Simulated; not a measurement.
The reference is La₂O₃ (space group P-3m1, No. 164; a = 3.906 Å, c = 6.040 Å).

The other end (x = 1) is La$_{2}$S$_{3}$ (space group P-3m1, No. 164; a hypothetical phase, not in the database extracts checked): 25.55 Å³/atom, gap 2.11 eV; this end may not be an ambient phase.

Calculations: DFT with PBEsol, PAW potentials and a 420 eV plane-wave cutoff, no spin-orbit coupling.

For the base:

- Band gap: 3.77 eV
- Volume per atom: 15.96 Å³

It is then changed as follows: S replaces 50.0 % of the O, ordered in a cell of 10 atoms (starting symmetry P2/m) and fully relaxed.

Tabulated Pauling electronegativity and covalent radius: O 3.44, 0.66 Å; S 2.58, 1.05 Å.

Starting cell:

```yaml
crystal:
  lattice:
    - [-4.26360, 0.00000, 0.00000]
    - [0.00000, 0.00000, -6.59273]
    - [0.00000, -7.38477, 0.00000]
  atoms:
    - { symbol: La, position: [0.00000, 0.75464, 0.66667] }
    - { symbol: La, position: [0.50000, 0.75464, 0.16667] }
    - { symbol: La, position: [0.50000, 0.24536, 0.83333] }
    - { symbol: La, position: [0.00000, 0.24536, 0.33333] }
    - { symbol: O, position: [0.00000, 0.00000, 0.00000] }
    - { symbol: S, position: [0.50000, 0.00000, 0.50000] }
    - { symbol: S, position: [0.00000, 0.35399, 0.66667] }
    - { symbol: O, position: [0.50000, 0.35399, 0.16667] }
    - { symbol: O, position: [0.50000, 0.64601, 0.83333] }
    - { symbol: S, position: [0.00000, 0.64601, 0.33333] }
```

Task: How does this affect the mixing energy, band gap, gap character and volume per atom?

Result: The mixing energy amounts to +141 meV/atom (against an end that may be hypothetical); the band gap shrinks by 1.918 eV (3.77 eV → 1.86 eV); the gap character (in this cell's own zone, which can be folded) is indirect, A → Γ–Z (67 % along); the volume per atom rises by 4.545 Å³, from 15.96 Å³ to 20.51 Å³.

Each cell is one ordered arrangement of few atoms, which overstates ordering effects compared with a random alloy. Whether these cells are dynamically stable was not tested. k-point labels follow each cell's own Brillouin zone.
